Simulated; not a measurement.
The reference is Se (space group P3_121, No. 152; a = 4.039 Å, c = 5.120 Å; made of chains). Axes: x lies along a and z along c of the hexagonal cell.

One thing is altered: the symmetric strain tensor [-0.0190 0.0027 0.0019; 0.0027 0.0129 -0.0034; 0.0019 -0.0034 -0.0270], atoms relaxed at fixed cell.

Levels (PAW, earlier PAW set): PBEsol (420 eV, no spin-orbit coupling); r2SCAN (500 eV, spin-orbit coupling left out); HSE06 (420 eV, no spin-orbit coupling); PBEsol+SOC (420 eV, noncollinear with spin-orbit coupling); HSE06+SOC (420 eV, spin-orbit coupling included).

One geometry, relaxed with PBEsol, under each level:

```tsv
level	band gap	lowest conduction level above the VBM at special points	pressure
PBEsol	0.48 eV	Y 0.48 eV; U₂ 1.20 eV; X 1.24 eV; Γ 1.34 eV	1.74 GPa
r2SCAN	[?]	[?]	[?]
HSE06	1.16 eV	Y 1.16 eV; U₂ 1.89 eV; X 1.92 eV; Γ 2.06 eV	–
PBEsol+SOC	0.41 eV	Y 0.42 eV; U₂ 1.16 eV; X 1.19 eV; Γ 1.17 eV	1.82 GPa
HSE06+SOC	1.09 eV	Y 1.09 eV; U₂ 1.84 eV; X 1.88 eV; Γ 1.87 eV	–
```

Give the withheld r2SCAN results.


- r2SCAN, band gap: 0.74 eV
- r2SCAN, lowest conduction level above the VBM at special points: Y 0.74 eV; U₂ 1.46 eV; X 1.49 eV; Γ 1.53 eV
- r2SCAN, pressure: 3.79 GPa

Single points use the geometry relaxed with PBEsol. Their cutoffs differ, which shifts pressures a little. The hybrid gap comes from the SCF mesh plus the semilocal run's edge points and a few special points and is an upper bound. The spin-orbit shifts are approximate. Stability against distortions was not tested. No dispersion term is included in the PBEsol runs. k-point labels follow each cell's own Brillouin zone.
